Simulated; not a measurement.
Take ZnInGaO4 (space group R3m, No. 160) as the base.

```yaml
crystal:
  lattice:
    - [1.67799, 0.96879, 8.70467]
    - [-1.67799, 0.96879, 8.70467]
    - [0.00000, -1.93758, 8.70467]
  atoms:
    - { symbol: In, position: [0.99692, 0.99692, 0.99692] }
    - { symbol: Ga, position: [0.21295, 0.21295, 0.21295] }
    - { symbol: Zn, position: [0.78119, 0.78119, 0.78119] }
    - { symbol: O, position: [0.13648, 0.13648, 0.13648] }
    - { symbol: O, position: [0.87897, 0.87897, 0.87897] }
    - { symbol: O, position: [0.28877, 0.28877, 0.28877] }
    - { symbol: O, position: [0.70472, 0.70472, 0.70472] }
```

Cartesian axes are those of the cell as printed.

Level of theory: PBE (PAW, no SOC), earlier PAW set.

For the base:

| Property | Value |
|---|---|
| Shortest interatomic distance | 1.938 Å |
| Valence-band top at Γ | 0.00, 0.00, -0.48 eV |
| Pressure | 0.00 GPa |

The change: tensor shear ε_xz = +1.54 % (engineering shear γ = 0.0308), atoms relaxed at fixed cell.

**Question.** Estimate the effect on the shortest interatomic distance.

**Answer.** The shortest interatomic distance stays essentially unchanged (1.938 Å against 1.937 Å).

**Question.** What happens to the valence-band top at Γ?

**Answer.** The valence-band top at Γ (three highest levels, from the VBM) goes from 0.00, 0.00, -0.48 eV to 0.00, -0.02, -0.50 eV.

**Question.** Predict the new pressure.

**Answer.** The pressure (mean of the normal stresses, compression positive) hardly moves (0.00 GPa against -0.01 GPa).

The levels and masses belong to the bands next to the band gap. The cells carry an imposed strain or load. Whether these cells are dynamically stable was not tested.
